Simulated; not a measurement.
Band offsets of GaP less AlAs at a (001) junction, both in the zinc blende type on the lattice of GaP, left-cation interfaces, from a 6/6 superlattice relaxed at PBE. Every level ran on that geometry; hybrids on coarser meshes.

Levels used, each named beside its values: PBE (plane waves to 420 eV, PAW); HSE06 (plane waves to 420 eV, PAW). Geometries and values that name no level are of the first. Scalar-relativistic, without spin–orbit coupling; PBE gaps are too small against experiment. Its k-point mesh 6×6×1, Fermi–Dirac width 0.01 eV. HSE06 ran on meshes of its own (5×5×4, 4×4×1); its edges and gaps are taken over the mesh and over extra points off it, mostly where PBE has its edges.

```json
[
 {"level": "PBE", "valence offset (eV)": "-0.09", "conduction offset (eV)": "+0.31", "alignment": "type I"},
 {"level": "HSE06 edges, PBE line-up", "valence offset (eV)": "?", "conduction offset (eV)": "?", "alignment": "?"},
 {"level": "HSE06", "valence offset (eV)": "?", "conduction offset (eV)": "?", "alignment": "–"}
]
```

Question: What belongs in the gaps?

Answer: 
- HSE06 edges, PBE line-up, valence offset (eV): -0.08
- HSE06 edges, PBE line-up, conduction offset (eV): +0.45
- HSE06 edges, PBE line-up, alignment: type I
- HSE06, valence offset (eV): -0.11
- HSE06, conduction offset (eV): +0.42

Against the last row, PBE's valence offset differs by +0.02 eV and its conduction offset by -0.11 eV (PBE less that row).
